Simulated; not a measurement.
```
CELL_PARAMETERS angstrom
      3.93647     0.00000     0.00000
      0.00000     3.93647     0.00000
      0.00000     0.00000    38.03876
ATOMIC_POSITIONS crystal
  Ba 0.00000 0.00000 0.00008
  O  0.50000 0.50000 0.98986
  Ti 0.50000 0.50000 0.05779
  O  0.50000 0.00000 0.05108
  O  0.00000 0.50000 0.05108
  Ba 0.00000 0.00000 0.11338
  O  0.50000 0.50000 0.10502
  Ti 0.50000 0.50000 0.17187
  O  0.50000 0.00000 0.16499
  O  0.00000 0.50000 0.16499
  Ba 0.00000 0.00000 0.22737
  O  0.50000 0.50000 0.21908
  Ti 0.50000 0.50000 0.28584
  O  0.50000 0.00000 0.27897
  O  0.00000 0.50000 0.27897
  Ba 0.00000 0.00000 0.34134
  O  0.50000 0.50000 0.33306
  Ti 0.50000 0.50000 0.39981
  O  0.50000 0.00000 0.39293
  O  0.00000 0.50000 0.39293
  Ba 0.00000 0.00000 0.45527
  O  0.50000 0.50000 0.44702
  Ti 0.50000 0.50000 0.51377
  O  0.50000 0.00000 0.50685
  O  0.00000 0.50000 0.50685
  Ba 0.00000 0.00000 0.56904
  O  0.50000 0.50000 0.56103
  Ti 0.50000 0.50000 0.62694
  O  0.50000 0.00000 0.62003
  O  0.00000 0.50000 0.62003
  Na 0.00000 0.00000 0.67110
  O  0.50000 0.50000 0.67455
  Ta 0.50000 0.50000 0.72823
  O  0.50000 0.00000 0.72706
  O  0.00000 0.50000 0.72706
  Na 0.00000 0.00000 0.78010
  O  0.50000 0.50000 0.77976
  Ta 0.50000 0.50000 0.83310
  O  0.50000 0.00000 0.83202
  O  0.00000 0.50000 0.83202
  Na 0.00000 0.00000 0.88466
  O  0.50000 0.50000 0.88474
  Ta 0.50000 0.50000 0.93849
  O  0.50000 0.00000 0.93726
  O  0.00000 0.50000 0.93726
```

Method: PBE (plane waves to 420 eV, PAW). No spin–orbit coupling; the runs are not spin-polarised. Its k-point mesh 9×9×1, Fermi–Dirac width 0.05 eV.

Q: This cell holds two materials in layers. Name them, and say how the nonpolar bulk of each is strained when held on this in-plane lattice.

A: A (001) superlattice of 6 unit cells of BaTiO3 and 3 of NaTaO3 (both in the cubic perovskite type), in-plane lattice that of SrTiO3; the cell holds Ba6O27Ti6Na3Ta3 (BaTiO3 and NaTaO3 held in this type, which need not be the stable form; untilted, as the cell's symmetry holds it, where a distortion can lie lower; ending in P4mm with a mean c/a of 1.07, so no longer cubic). The strains below are those of the separate bulk crystals without polar shifts of the ions. In the superlattice itself the ions have shifted along the normal, and its BaTiO3 layers are stretched much further that way, while the spacing of the Ta planes in NaTaO3 stays close to that of the strained bulk.
```
Property                                                                                   Value
-------------------------------------------------------------------------  ---------------------
strain of bulk BaTiO3 held on this lattice, in plane and along the normal  -2.06 %, then +1.61 %
strain of bulk NaTaO3 held on this lattice, in plane and along the normal  -1.02 %, then +0.34 %
```
